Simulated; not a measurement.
The parent structure is MnSi (space group P2_13, No. 198; a = 4.470 Å; ferromagnetic).

All numbers come from Kohn–Sham DFT with the PBEsol functional, run with PAW and 420 eV plane waves, no SOC.

One change was made to it. Results:

The shortest interatomic distance increases by 0.531 Å to 2.789 Å; the space group becomes Fm-3m (No. 225) (base: P2_13 (No. 198)); the band gap remains zero.

Task: Which change produced these results?
A. Si → Mg
B. Si → Hg
C. Mn → Sn

Result: C, Mn → Sn. For comparison, the shortest interatomic distance in the other runs: Si → Hg gives 2.763 Å; Si → Mg gives 2.729 Å.

Magnetic state unchecked against other starts. A substituted structure can be a hypothetical phase: it was relaxed in the symmetry of its start and not tested for stability.
